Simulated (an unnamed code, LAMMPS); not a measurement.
## Crystalline C (diamond), 1000 atoms, one frame of classical dynamics at 1500 K, cell scaled from the potential's lattice parameter to the PBE one and held

Cell 17.86 × 17.86 × 17.86 Å, C1000, 1000 atoms. Prepared with Erhart-Albe potential (SiC_Erhart-Albe.tersoff) (LAMMPS): 30 ps at 1500 K at fixed volume, last frame. 

Reference forces: PBE, support functions at accuracy medium on the grid of 420 eV run with the unnamed code, root mean square 1.976 eV/Å, very roughly 110 core-minutes. Code of the cheap level: LAMMPS.

| level | force error, rms (eV/Å) | slope of its forces against PBE's |
|---|---|---|
| classical potential, Erhart-Albe potential (SiC_Erhart-Albe.tersoff) | … | 1.47 |

Problem. What belongs in the gaps?

Solution. 
- classical potential, Erhart-Albe potential (SiC_Erhart-Albe.tersoff), force error, rms (eV/Å): 1.009
